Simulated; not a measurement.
**H on monolayer 1H WS2, one in a 3x3 cell, started at the site 'top S'**

Level of theory: PBE (plane waves to 420 eV, PAW).

Set-up: 28 atoms; mesh 2x2x1; 0.01 eV smearing; dipole correction on; 1 atoms held, the rest relaxed; held to the part of the start's symmetry that mesh and held atoms allow; spin-polarised, ending with about 0.5 μB a cell, a value that depends on the mesh; orders that need a larger cell were not tried, no spin-orbit, no U, no dispersion correction. The slab shows no gap on its mesh. At the end it is bonded to S. In PBE it is, or lies within 0.03 eV of, the lowest of the starts that converged.

- adsorption energy against ½ H2(g): 2.16 eV
- work function of the top face: 3.87 eV
- change of the step from the bottom to the top vacuum level, against the clean slab: -0.30 eV
- energy released by relaxation: 0.046 eV
- height of the binding atom over the mean of the host atoms within 0.3 Å of the top one: 1.423 Å
- nearest host atoms of the binding atom: S at 1.44 Å, S at 3.50 Å, S at 3.50 Å
- largest move of a host atom: 0.04 Å
- cost: around 9 core-minutes (rough)

A negative adsorption energy means that the adsorbate is more stable on the surface than in its reference.
